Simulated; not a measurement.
Surface energy of the (100) surface of NiAl in its 1x1 cell (cut with top plane Ni, bottom plane Al), outermost plane spacing 1.45 Å in the ideal cut, worked from total energies, which count from the potentials' own zero.

These are r2SCAN, at the PBE geometry (plane waves to 500 eV, PAW) values and carry that method's errors.

Slab: 8 atoms, Al4Ni4, 10.1 Å thick at the start (thin: gaps and levels are the slab's own); k 13x13x1, smearing 0.1 eV, dipole-corrected; single point; on the structure that PBE left under its start's symmetry; no spin (magnetic order not tried), no spin-orbit, no U.

```csv
quantity,value
"slab, Al4Ni4",-25545.4746 eV
"bulk cell, AlNi, on the slab's in-plane mesh",-6387.0450 eV
area of one face,8.366 Å²
```

**Question.** What surface energy follows, as the mean over the slab's two faces?

**Answer.** the slab holds N = 4 bulk cells, so E(slab) − N·E(bulk) = 2.706 eV. Divided by 2A = 16.73 Å² this is 161.7 meV/Å², and with 1 eV/Å² = 16.02 J/m², γ = 2.59 J/m².
